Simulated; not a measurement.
Take WSe2 in the 2H-MoS2 type structure (space group P6_3/mmc, No. 194; a = 3.300 Å, c = 13.147 Å; layered, stacked along the Cartesian z axis) as the base. Axes: x lies along a and z along c of the hexagonal cell.

Calculations: DFT with r2SCAN+rVV10, PAW potentials and a 500 eV plane-wave cutoff, without spin-orbit coupling, earlier PAW set.

Before the change:

| Property | Value |
|---|---|
| Smallest direct gap | 1.61 eV |
| Pressure | -0.01 GPa |
| Band gap | 1.12 eV |
| Hole mass | 0.96 mₑ along c, 0.77 mₑ across (at Γ) |
| Gap character | indirect, Γ → k = (0.182, 0.182, 0) in the run's primitive reciprocal basis |

Perturbation: biaxial strain −1.83 %, plane normal [001], relaxed out of plane (Cartesian); in-plane vectors clamped, the third vector and the atoms free.

Question: What happens to the smallest direct gap?

Answer: The smallest direct gap goes up by 0.26 eV to 1.87 eV.

Question: Predict the new pressure.

Answer: The pressure (mean of the normal stresses, compression positive) rises by 3.15 GPa, from -0.01 GPa to 3.14 GPa.

Question: What happens to the band gap?

Answer: The band gap increases by 0.07 eV to 1.19 eV.

Question: What does the calculation give for the hole mass after the change?

Answer: The hole mass becomes 0.82 mₑ out of plane, 1.0 mₑ in plane (at Γ) (base: 0.96 mₑ along c, 0.77 mₑ across (at Γ)).

Question: Predict the new out-of-plane strain.

Answer: The out-of-plane strain amounts to +0.83 %.

Question: Estimate the effect on the gap character.

Answer: The gap character does not change: the gap stays indirect, with the valence band maximum at Γ and the conduction band minimum at the same mesh point, about halfway from Γ to K.

With W present, leaving out spin-orbit coupling can change the band edges. Masses are band curvatures over ±0.01 Å⁻¹ around the edge. Whether these cells are dynamically stable was not tested.
